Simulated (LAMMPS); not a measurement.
Size effects in liquid Al at 1030 K and zero pressure.

Computed with classical MD, pair style eam/fs, file AlFe_mm.eam.fs (LAMMPS).

| atoms | volume | first peak of g(r) | D(Al) | rough cost (core-seconds per simulated ps) |
|---|---|---|---|---|
| 108 | 19.44 ± 0.09 Å³/atom | 2.77 Å, height 3.0 | (4.8 ± 0.7) × 10^-5 cm²/s | 0.06 |
| 256 | 19.9 ± 0.1 Å³/atom | 2.76 Å, height 2.9 | (6.1 ± 0.4) × 10^-5 cm²/s | 0.24 |
| 4000 | 19.69 ± 0.05 Å³/atom | 2.77 Å, height 2.9 | (5.98 ± 0.09) × 10^-5 cm²/s | 2.9 |
| 16384 | 19.557 ± 0.008 Å³/atom | 2.77 Å, height 2.8 | (6.17 ± 0.09) × 10^-5 cm²/s | 20 |

Periodic images slow diffusion in small cells, by a term that falls as 1/L. Costs are rough.

Caution: the potential EAM-type AlFe_mm.eam.fs is made for dilute Fe in Al.

Errors of D are the spread over four groups of atoms in one short run; a floor of about 5 %, a picked value, is safer.

Errors shown are sampling errors alone. Those of the volume are too small: the volumes scatter by more than their errors and without a trend in cell size, and the larger cells ran for shorter times (15 ps at constant pressure for 16384 atoms, 120 ps for 108). No size effect on the volume can be read from these rows.
